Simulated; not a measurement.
A 71-atom cell of Sn vacancy in litharge SnO, charge 0, off equilibrium (a step of a relaxation). All values below come from PBE-D3(BJ), PAW (plane waves to 420 eV). 2×2×2 shifted k-points, no spin polarisation. The relaxation began from host sites, with small random moves.

```
71
Lattice="11.506 0.000 0.000 0.000 11.506 0.000 0.000 0.000 9.521" Properties=species:S:1:pos:R:3 pbc="T T T"
O     -0.027    -0.028    -0.045
O      1.936     1.973    -0.013
Sn     1.955    -0.041     3.578
O     -0.003     0.000     4.752
O      1.910     1.921     4.758
Sn    -0.009     1.916     5.918
Sn     1.880    -0.045     8.376
O     -0.038     3.791    -0.014
O      1.912     5.752    -0.007
Sn     0.037     5.793     1.135
Sn     1.895     3.856     3.550
O     -0.003     3.841     4.767
O      1.915     5.752     4.752
Sn     0.005     5.760     5.917
Sn     1.968     3.851     8.333
O      0.004     7.679     0.000
O      1.913     9.581    -0.001
Sn     0.016     9.531     1.156
Sn     1.921     7.673     3.610
O      0.005     7.664     4.758
O      1.909     9.588     4.761
Sn     0.008     9.585     5.917
Sn     1.918     7.680     8.363
O      3.840     0.006     0.004
O      5.752     1.926    -0.003
Sn     3.789     1.908     1.195
Sn     5.749     0.004     3.595
O      3.843    -0.003     4.758
O      5.750     1.911     4.766
Sn     3.831     1.925     5.915
Sn     5.751    -0.004     8.355
O      3.843     3.831     0.001
O      5.745     5.754    -0.005
Sn     3.828     5.748     1.160
Sn     5.751     3.840     3.594
O      3.841     3.839     4.766
O      5.753     5.761     4.755
Sn     3.843     5.750     5.923
Sn     5.757     3.839     8.370
O      3.839     7.673    -0.007
O      5.748     9.595     0.004
Sn     3.839     9.586     1.151
Sn     5.750     7.676     3.609
O      3.837     7.676     4.767
O      5.750     9.589     4.752
Sn     3.839     9.582     5.914
Sn     5.746     7.671     8.357
O      7.665    -0.003    -0.007
O      9.591     1.976     0.013
Sn     7.728     1.922     1.142
Sn     9.608     0.038     3.644
O      7.677    -0.005     4.756
O      9.584     1.925     4.764
Sn     7.675     1.923     5.914
Sn     9.540     0.024     8.336
O      7.677     3.835     0.006
O      9.585     5.746     0.004
Sn     7.679     5.750     1.161
Sn     9.559     3.783     3.598
O      7.677     3.831     4.756
O      9.580     5.750     4.759
Sn     7.669     5.747     5.925
Sn     9.622     3.878     8.337
O      7.676     7.665    -0.004
O      9.579     9.589     0.001
Sn     7.676     9.590     1.166
Sn     9.582     7.664     3.600
O      7.662     7.667     4.762
O      9.586     9.591     4.769
Sn     7.667     9.589     5.927
Sn     9.595     7.673     8.357
```

Question: Which atoms (counted from 1) feel the largest forces, and how much energy is released by the end of this relaxation?

Answer: 
```
atom     Fx     Fy     Fz  size (eV/Å)
----  -----  -----  -----  -----------
Sn15  -1.42  -1.36   1.24         2.32
O8     0.42   2.12  -0.63         2.25
Sn55   1.44   1.02   1.33         2.21
Sn63   1.01  -1.30   1.35         2.13
Sn7   -1.03   1.58   0.87         2.08
O49   -1.64  -0.54  -0.76         1.89
```
Relaxation lowers the energy by 1.84 eV.
